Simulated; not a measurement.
Here is the system:

```xyz
6
Lattice="0.0000 3.6762 3.6762 3.6762 0.0000 3.6762 3.6762 3.6762 0.0000" Properties=species:S:1:pos:R:3 pbc="T T T"
Si     1.8381     1.8381     1.8381
Si     0.0000     0.0000     0.0000
O      2.7571     2.7571     0.9190
O      2.7571     0.9190     2.7571
O      0.9190     0.9190     0.9190
O      0.9190     2.7571     2.7571
```

Calculation: PBEsol with spin-orbit coupling, rigid bands (plane waves, PAW). Condition of this run: hydrostatic pressure 5 GPa (the target of the relaxation). Cell: cell and atoms relaxed with PBEsol, then loaded as said.

**Question.** Predict the hole conductivity mass (n e² τ/σ) at 300 K, by direction if it differs.

**Answer.** 1.76 mₑ.

**Question.** What conductivity effective mass do dilute electrons have at 300 K?

**Answer.** 0.61 mₑ.

**Question.** And the band gap?

**Answer.** 5.60 eV at this level; semilocal functionals usually fall short of the measured gap.

Rigid bands, one relaxation time for all states, no polarons.

SiO2 under load (space group Fd-3m) is not the form stable at room temperature and pressure; it is ideal β-cristobalite, with straight Si–O–Si bonds held by symmetry. In real cristobalite the tetrahedra tilt and these bonds bend, so under this load the cell is a hypothetical one.
